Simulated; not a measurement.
In a free zigzag chain of Pb atoms, spin-degenerate bands cross the Fermi level 2 times between Γ and the zone edge.

Computed with PBE (plane waves to 420 eV, PAW). Mesh 1×1×62. No spin polarisation, so a magnetic state wasn't tested. Isolated but for its images some 11 Å away. A hypothetical model. Symmetry and one short period hold its shape; lower forms weren't sought. Pairing along the axis, which can open a gap, is among the distortions not tried. Values not marked SOC lack spin–orbit coupling.

### Question
What are the conductance and the two-terminal resistance of a perfect, endless piece at zero temperature, with spin–orbit coupling left out?

### Answer
Each crossing on the half of the zone with k > 0 has a partner at −k, so it gives one mode in each direction. Counting spin there are 4 modes, each carrying e²/h = 38.74 μS. G = 4 × 38.74 = 155.0 μS and R = 1/G = 6.45 kΩ, whatever the length. Scattering by phonons, roughness and contacts can only raise R.

These modes depend on leaving out spin–orbit coupling, which is strong in Pb. The two crossings lie at the same k, where a rising and a falling band meet at the Fermi level. Spin–orbit coupling mixes the two bands and opens a gap there, so the real chain of this shape needn't conduct like this.
